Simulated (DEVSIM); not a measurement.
System: Cr/Ta2O5/p-InP capacitor, at 300 K.

```tsv
layer (left to right)	material	thickness (nm)	Na (cm⁻³)
1	Ta2O5	7.60	-
2	InP	490	1.6e18
```

Metal gate on the left, work function 4.5 eV. Fixed charge at the semiconductor interface 4.5e11 cm⁻² (in units of +e); no interface traps.

This is a model device: material constants are rounded textbook-type values typed into the input, and sizes, dopings and lifetimes were drawn at random. Values at 300 K.

```csv
parameter,Ta2O5,InP
gap (eV),4.4,1.344
affinity (eV),3.3,4.38
permittivity,24,12.5
Nc (cm⁻³),-,5.7e17
Nv (cm⁻³),-,1.1e19
```

Simulated with DEVSIM: 1D Poisson equation in equilibrium, Boltzmann statistics, complete ionisation; no quantum confinement or tunnelling. Metal contacts follow the ideal Schottky-Mott rule: no Fermi-level pinning, no interface dipoles.

The interface trap density was swept, all else fixed.

```csv
interface trap density (cm^-2 eV^-1),flat-band voltage (V),minimum of the low-frequency capacitance (μF/cm²)
0,-1.20,0.312
1e10,-1.20,0.313
1e11,-1.20,…
3e11,-1.21,0.349
1e12,-1.22,0.434
2e12,-1.24,0.541
```

Fill in the missing entries.


- 1e11, minimum of the low-frequency capacitance (μF/cm²): 0.324
